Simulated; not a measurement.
Here is the system:

```xyz
1
Lattice="2.4796 0.0000 0.0000 0.0000 2.4796 0.0000 0.0000 0.0000 2.4796" Properties=species:S:1:pos:R:3 pbc="T T T"
Ru     0.0000     0.0000     0.0000
```

Calculation: r2SCAN, rigid bands (plane waves, PAW, scalar-relativistic). Condition of this run: functional r2SCAN on the same cell. Geometry: cell and atoms relaxed with PBEsol.

### Question
For narrow interconnects the product ρ₀λ of bulk resistivity and mean free path ranks metals, the lower the better. What is it here?

### Answer
4.0 ×10⁻¹⁶ Ω·m².

### Question
And the Drude plasma energy and the root-mean-square Fermi velocity at 300 K?

### Answer
9.4 eV; 6.1e5 m/s.

A metal at this level (no band gap); rigid bands, thermally averaged at 300 K, both spins. Spin-orbit coupling is left out. τ is one relaxation time for all states; the product of resistivity and mean free path takes one path for all states instead.

Ru (Pm-3m) is not the form stable at room temperature and pressure; it is a metastable, high-pressure, high- or low-temperature or hypothetical form.
